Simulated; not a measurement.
WO$_{3}$ (Pm-3m), PBEsol with spin-orbit coupling, rigid bands run with an electronic-structure code: Condition of this run: hydrostatic pressure 10 GPa (the target of the relaxation). band gap 0.45 eV, N_c = 7.41e18 cm⁻³ and N_v = 6.76e20 cm⁻³ at 300 K, conductivity masses of 0.261 mₑ (electrons) and 1.92 mₑ (holes). Take k_BT = 0.02585 eV.

### Question
A film of it is 5 nm thick. Estimate the confinement energies in an infinite well.

### Answer
ħ²π²/(2m t²) = 0.376 eV·nm²/(m/mₑ × t²) gives 57.6 meV for electrons and 7.83 meV for holes, so the gap would widen to about 0.52 eV. Finite barriers and nonparabolic bands lower this, and with several valleys or bands the heaviest mass along the normal sets the lowest level, not this average.

### Question
What thermal injection velocity √(2k_BT/πm) limits a ballistic channel?

### Answer
1.05e7 cm/s for electrons and 3.88e6 cm/s for holes, a ratio of √(m_h/m_e) = 2.71, for dilute carriers.

### Question
Find the intrinsic carrier density and the intrinsic Fermi level.

### Answer
n_i = √(N_c N_v) exp(−E_g/2k_BT) = 7.08e19 × exp(−8.70) = 1.2e16 cm⁻³. The level lies (k_BT/2) ln(N_v/N_c) = 58 meV from mid-gap (positive towards the conduction band). Each 0.1 eV added to the gap lowers n_i by a factor of 6.9.

The cell is the ideal cubic perovskite, held by symmetry. Real WO$_{3}$ has tilted octahedra and off-centre W, which widen the gap considerably, and PBEsol underestimates gaps, so the intrinsic density here is far above that of the real material. Rigid, parabolic bands with the computed gap; masses take one relaxation time for all states.
